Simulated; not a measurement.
Given:

```yaml
crystal:
  lattice:
    - [0.06732, 2.29754, 2.29754]
    - [2.29754, 0.06732, 2.29754]
    - [2.36486, 2.36486, 0.00000]
  atoms:
    - { symbol: N, position: [0.00000, 0.00000, 0.00000] }
    - { symbol: Zr, position: [0.50000, 0.50000, 0.50000] }
```

No spin polarisation.

All numbers come from PBE (plane waves to 420 eV, PAW, no spin-orbit coupling). Settings: 22×22×22 k-points, 0.1 eV Fermi–Dirac smearing.

Predict the stress and space group.

The stress (xx, yy, zz, yz, xz, xy; compression positive) is (0.4, 0.4, -0.2, 0.0, 0.0, -7.1) GPa and the space group comes out as Immm (No. 71).

The cells carry an imposed strain or load. Stability against distortions was not tested. All final runs are without spin polarisation. The cell was made from ZrN in the rock salt structure (space group Fm-3m, No. 225) by this change: tensor shear ε_xy = +2.93 %.

The program is a code for electronic structure.
